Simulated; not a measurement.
Consider a 16-atom cell of ZnSn(P,As)2 started in the chalcopyrite structure, site fractions P 0.750, As 0.250, short-range order -0.11 among the nearest mixed sites of the first mixed sublattice (0 is random, a negative value favours unlike neighbours), space group P1 at the end. Its start:

```yaml
crystal:
  lattice:
    - [5.76232, -0.00003, 0.00542]
    - [-0.00003, 5.76084, 0.00481]
    - [0.01089, 0.00965, 11.56715]
  atoms:
    - { symbol: Zn, position: [0.00703, 0.99370, 0.00736] }
    - { symbol: Zn, position: [0.49289, 0.49171, 0.49268] }
    - { symbol: Zn, position: [0.99873, 0.49783, 0.25001] }
    - { symbol: Zn, position: [0.48619, 0.00040, 0.75011] }
    - { symbol: Sn, position: [0.00782, 0.00803, 0.49347] }
    - { symbol: Sn, position: [0.49146, 0.51046, 0.00667] }
    - { symbol: Sn, position: [0.50274, 0.99766, 0.24994] }
    - { symbol: Sn, position: [0.01465, 0.50142, 0.74990] }
    - { symbol: P, position: [0.27639, 0.24824, 0.62069] }
    - { symbol: P, position: [0.77658, 0.74902, 0.12975] }
    - { symbol: As, position: [0.74712, 0.22774, 0.88003] }
    - { symbol: P, position: [0.24976, 0.72444, 0.36988] }
    - { symbol: P, position: [0.22597, 0.24619, 0.13022] }
    - { symbol: As, position: [0.72646, 0.75027, 0.62004] }
    - { symbol: P, position: [0.74701, 0.27468, 0.37011] }
    - { symbol: P, position: [0.24918, 0.77820, 0.87915] }
```

Calculation: PBE (plane waves to 420 eV, PAW). Scalar-relativistic, without spin–orbit coupling. Its k-point mesh 4×4×2, Fermi–Dirac width 0.01 eV.

### Question
Predict the alloy's volume, bond lengths and gap.

### Answer
* **volume per atom**: 23.95 Å³
* **P–Zn bonds (within 1.22 times the sum of covalent radii)**: 2.404 Å on average, from 2.391 to 2.418 (12)
* **P–Sn bonds (within 1.22 times the sum of covalent radii)**: 2.556 Å on average, from 2.549 to 2.563 (12)
* **As–Zn bonds (within 1.22 times the sum of covalent radii)**: 2.486 Å on average, from 2.480 to 2.489 (4)
* **As–Sn bonds (within 1.22 times the sum of covalent radii)**: 2.628 Å on average, from 2.626 to 2.631 (4)
* **PBE gap over the mesh and listed points off it**: 0.42 eV
